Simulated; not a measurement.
2HA TaS2 (model structure) (like a known undistorted form, which takes a superstructure on cooling)

Calculation: PBE-D4 (PAW).

Cell: relaxed at this level.

```json
{
 "interlayer_binding_energy": "24.1 meV/Å²",
 "layer_repeat_distance": "5.991 Å"
}
```

Spin–orbit coupling is not included.

The computed numbers hold no vibrational or temperature effects.

A model structure was made by putting elements into a prototype or built by hand; here it ended with the formula and space group of a phase in our tables.
